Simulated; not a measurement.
Start of a relaxation of CoSi (FeSi (B20) type start, 32-atom cell) (held in this type by symmetry, stable or not):

```xyz
32
Lattice="4.3831 4.3831 4.3831 -4.3831 4.3831 -4.3831 -4.3831 -4.3831 4.3831" Properties=species:S:1:pos:R:3 pbc="T T T"
Co    -0.6395     2.8311     1.5521
Co    -5.0226     2.8311     1.5521
Co    -5.0226     2.8311    -2.8311
Co    -5.0226    -1.5521     1.5521
Co    -1.5521     1.5521     3.7436
Co    -1.5521     5.9352    -0.6395
Co    -5.9352     1.5521    -0.6395
Co    -1.5521     1.5521    -0.6395
Co    -2.8311     3.7436     2.8311
Co     1.5521     3.7436     2.8311
Co    -2.8311    -0.6395     2.8311
Co    -2.8311     3.7436    -1.5521
Co    -3.7436     0.6395     0.6395
Co     0.6395     0.6395     0.6395
Co     0.6395     0.6395     5.0226
Co     0.6395     5.0226     0.6395
Si    -3.6970     1.5054     2.8777
Si     0.6861     1.5054     2.8777
Si    -3.6970    -2.8777     2.8777
Si    -3.6970     1.5054    -1.5054
Si    -2.8777     2.8777     0.6861
Si    -2.8777    -1.5054     5.0693
Si     1.5054     2.8777     5.0693
Si    -2.8777     2.8777     5.0693
Si    -1.5054     0.6861     1.5054
Si    -5.8886     0.6861     1.5054
Si    -1.5054     5.0693     1.5054
Si    -1.5054     0.6861     5.8886
Si    -0.6861     3.6970     3.6970
Si     3.6970     3.6970     3.6970
Si    -0.6861    -0.6861     3.6970
Si    -0.6861     3.6970    -0.6861
```

These are PBE (plane waves to 420 eV, PAW) values and carry that method's errors. Spin–orbit coupling is left out; the runs are not spin-polarised. Its k-point mesh 5×5×5, Fermi–Dirac width 0.05 eV.

Held fixed: nothing of the cell; free forces relaxed under 0.03 eV/Å.

Task: What does it relax into, and how much energy is released?

Result: The energy falls by 0.257 eV, and the end has space group P2_13, which the start had and the run cannot lower.

```xyz
32
Lattice="4.4303 4.4303 4.4303 -4.4303 4.4303 -4.4303 -4.4303 -4.4303 4.4303" Properties=species:S:1:pos:R:3 pbc="T T T"
Co    -0.6436     2.8587     1.5716
Co    -5.0738     2.8587     1.5716
Co    -5.0738     2.8587    -2.8587
Co    -5.0738    -1.5716     1.5716
Co    -1.5716     1.5716     3.7867
Co    -1.5716     6.0018    -0.6436
Co    -6.0018     1.5716    -0.6436
Co    -1.5716     1.5716    -0.6436
Co    -2.8587     3.7867     2.8587
Co     1.5716     3.7867     2.8587
Co    -2.8587    -0.6436     2.8587
Co    -2.8587     3.7867    -1.5716
Co    -3.7867     0.6436     0.6436
Co     0.6436     0.6436     0.6436
Co     0.6436     0.6436     5.0738
Co     0.6436     5.0738     0.6436
Si    -3.7358     1.5206     2.9096
Si     0.6945     1.5206     2.9096
Si    -3.7358    -2.9096     2.9096
Si    -3.7358     1.5206    -1.5206
Si    -2.9096     2.9096     0.6945
Si    -2.9096    -1.5206     5.1248
Si     1.5206     2.9096     5.1248
Si    -2.9096     2.9096     5.1248
Si    -1.5206     0.6945     1.5206
Si    -5.9509     0.6945     1.5206
Si    -1.5206     5.1248     1.5206
Si    -1.5206     0.6945     5.9509
Si    -0.6945     3.7358     3.7358
Si     3.7358     3.7358     3.7358
Si    -0.6945    -0.6945     3.7358
Si    -0.6945     3.7358    -0.6945
```
